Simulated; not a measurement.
Cost and result by functional for the surface energy of the (111) surface of cubic ZrO2 (a high-symmetry phase, unstable at 0 K and held by its symmetry) in its 1x1 cell (cut with top plane O, bottom plane O), outermost plane spacing 0.74 Å in the ideal cut, in the program (plane waves, PAW). Single points on the PBE structure, on one kind of machine; costs are rough ratios of the slab run's core time (references not counted) to the cheapest single point. r2SCAN's cost holds its higher cutoff (500 against 420 eV). Differences are taken against HSE06 for comparison alone: no measured value is at hand, so the table doesn't rank accuracy. HSE06 ran on a coarser k-mesh (5x5x1), which lowers its cost; the mesh's effect on its surface energy wasn't tested.

Model: 15-atom slab, O10Zr5, 13.3 Å thick at the start, 8x8x1 mesh, Fermi-Dirac 0.025 eV, dipole correction, all atoms relaxed; start symmetry kept, larger cells not searched; no spin, no spin-orbit, no U. These notes are the PBE run's.

| functional | relative cost | surface energy (J/m²) | less HSE06 (J/m²) |
|---|---|---|---|
| LDA | 1 | 1.32 | 0.28 |
| PBEsol | 1 | 1.08 | 0.04 |
| RPBE | 1 | 0.60 | -0.44 |
| r2SCAN | 2 | 1.10 | 0.07 |
| HSE06 | 9 | 1.04 | 0.00 |
| PBE (the relaxed run's value) | – | 0.84 | -0.20 |

The values span 0.72 J/m², while the single points' costs differ by a factor of roughly 9. Differences are of unrounded values.

The program is an electronic-structure code.
